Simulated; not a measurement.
Band offset of AlP/AlAs (110) on AlAs by the potential line-up, from a (110) superlattice of 7 layers of AlP and 7 of AlAs (both in the zinc blende type), in-plane lattice that of AlAs; the cell holds Al14P7As7. Offsets are the edge of AlAs less that of AlP.

Levels used, each named beside its values: PBE (plane waves to 420 eV, PAW); HSE06 (plane waves to 420 eV, PAW). Geometries and values that name no level are of the first. Spin–orbit coupling is left out; PBE gaps are too small against experiment. Its k-point mesh 6×4×1, Fermi–Dirac width 0.01 eV. HSE06 ran on meshes of its own (5×4×5); its edges and gaps are taken over the mesh and over extra points off it, mostly where PBE has its edges.

| quantity (eV) | AlP | AlAs |
|---|---|---|
| valence edge over the bulk's mean potential (HSE06) | 2.068 | 0.611 |
| conduction edge over the same (HSE06) | 4.145 | 2.743 |

In the superlattice the mean electrostatic potential energy in AlAs lies +1.659 eV against that in AlP (PBE).

Question: Work out the offsets and the type of alignment.

Answer: Valence: 0.611 − (2.068) + (+1.659) = +0.20 eV. Conduction: 2.743 − (4.145) + (+1.659) = +0.26 eV. The junction is type II (staggered).
